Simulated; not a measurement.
Defect: interstitial H in zinc-blende AlN, charge state +1. Computed with PBE, PAW (plane waves to 420 eV).

64-site cell at the relaxed PBE lattice, the Γ point alone, smearing 0.01 eV, spin-restricted, no finite-size correction. Energies are static. The host's phase is taken as given; its stability against other phases was not computed. The charge state is imposed; whether it is stable for some Fermi level was not computed. Sites that were not tried may lie lower.

Barriers: single points on a 2×2×2 k-point mesh shifted by half a step at the bands' geometries.

The step: a direct jump of one H atom; the atom moves 1.20 Å along (-0.19, 0.00, 0.19) of the unit cell; the moving atom starts with neighbours 3 Al at 2.02; N at 1.05 Å and ends with 3 Al at 2.02; N at 1.05 Å.

Q: What is the computed migration barrier of this step (PBE, PAW)?

A: 67 kJ/mol, the same both ways. At the saddle the moving atom has neighbours Al at 1.73; 2 N at 1.41 Å. The saddle point's order was not checked, and it lies on a symmetry element of the cell, where a band can be held.
